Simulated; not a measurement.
# Bi2Se3 under a change: two layers a cell, second shifted by a/√3 one way, start P-3m1

Base system: Bi2Se3 in the Bi2Te3 type structure (space group R-3m, No. 166; a = 4.145 Å, c = 29.266 Å (hexagonal axes)).

Now apply this change: the layers are restacked (two layers a cell, second shifted by a/√3 one way, start P-3m1; a/√3 is a third of the long diagonal of a hexagonal layer's cell, and shifts in brackets are in units of the in-plane vectors) and relaxed.

Level of theory: r2SCAN+rVV10, PAW, 500 eV (without spin-orbit coupling). Settings: 9×9×2 k-points, 0.05 eV Fermi–Dirac smearing, for the changed cell.

The volume per atom goes up by 1.27 Å³, from 29.02 Å³ to 30.29 Å³ and the shortest interatomic distance shrinks by 0.003 Å (2.853 Å → 2.850 Å). The energy rises by 12 meV/atom and the band gap increases by 0.167 eV to 0.76 eV. The gap character (in this cell's own zone, which can be folded) stays direct at Γ.

Final structure:

```yaml
crystal:
  lattice:
    - [4.13457, 0.00000, 0.00000]
    - [-2.06728, 3.58064, 0.00000]
    - [0.00000, 0.00000, 20.46276]
  atoms:
    - { symbol: Se, position: [0.33333, 0.66667, 0.06817] }
    - { symbol: Bi, position: [0.00000, 0.00000, 0.14437] }
    - { symbol: Se, position: [0.66667, 0.33333, 0.23904] }
    - { symbol: Bi, position: [0.33333, 0.66667, 0.33381] }
    - { symbol: Se, position: [0.00000, 0.00000, 0.40987] }
    - { symbol: Se, position: [0.00000, 0.00000, 0.59013] }
    - { symbol: Bi, position: [0.66667, 0.33333, 0.66619] }
    - { symbol: Se, position: [0.33333, 0.66667, 0.76096] }
    - { symbol: Bi, position: [0.00000, 0.00000, 0.85563] }
    - { symbol: Se, position: [0.66667, 0.33333, 0.93183] }
```

With Bi present, leaving out spin-orbit coupling can change the band edges. Stability against distortions was not tested. k-point labels follow each cell's own Brillouin zone.
